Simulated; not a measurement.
# A computed series for BeSe: response to strain

Consider BeSe in the zinc blende structure (space group F-43m, No. 216).

```
BeSe
1.0
    0.00000     2.58878     2.58878
    2.58878     0.00000     2.58878
    2.58878     2.58878     0.00000
Be Se
1 1
Cartesian
  0.00000   0.00000   0.00000
  1.29439   1.29439   1.29439
```

Cartesian axes are those of the cell as printed.

Strains are applied to the cell and any free atomic positions relax; under biaxial strain the out-of-plane vector relaxes too.

The values are results of PBE, no spin-orbit coupling, not measurements.

Candidates:
(a) biaxial strain −1.67 %, plane normal [111], relaxed out of plane
(b) biaxial strain −0.42 %, plane normal [111], relaxed out of plane
(c) biaxial strain −0.83 %, plane normal [111], relaxed out of plane
(d) biaxial strain +0.83 %, plane normal [111], relaxed out of plane

Notes on the quantities. in-plane stress: mean in-plane stress (compression positive).

**Question.** Order them by in-plane stress, lowest first.

**Answer.** (d) biaxial strain +0.83 %, plane normal [111], relaxed out of plane (-1.5 GPa), (b) biaxial strain −0.42 %, plane normal [111], relaxed out of plane (+0.8 GPa), (c) biaxial strain −0.83 %, plane normal [111], relaxed out of plane (+1.6 GPa), (a) biaxial strain −1.67 %, plane normal [111], relaxed out of plane (+3.3 GPa)

Whether these cells are dynamically stable was not tested.
